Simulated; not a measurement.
The parent structure is BeTe in the zinc blende structure (space group F-43m, No. 216; a = 5.664 Å). Axes: x, y, z lie along the cube axes.

Computed with DFT with PBE, PAW potentials and a 420 eV plane-wave cutoff, no spin-orbit coupling.

Before the change:

The volume per atom is 22.71 Å³.

The change: tensile biaxial strain of 4.51 % in the plane normal to [001], as in epitaxy on a mismatched substrate; the out-of-plane cell vector and the atoms relax.

What happens to the volume per atom?

The volume per atom grows by 1.22 Å³ to 23.93 Å³.

What does the calculation give for the in-plane stress after the change?

The mean in-plane stress (compression positive) is -4.0 GPa.

Stability against distortions was not tested.
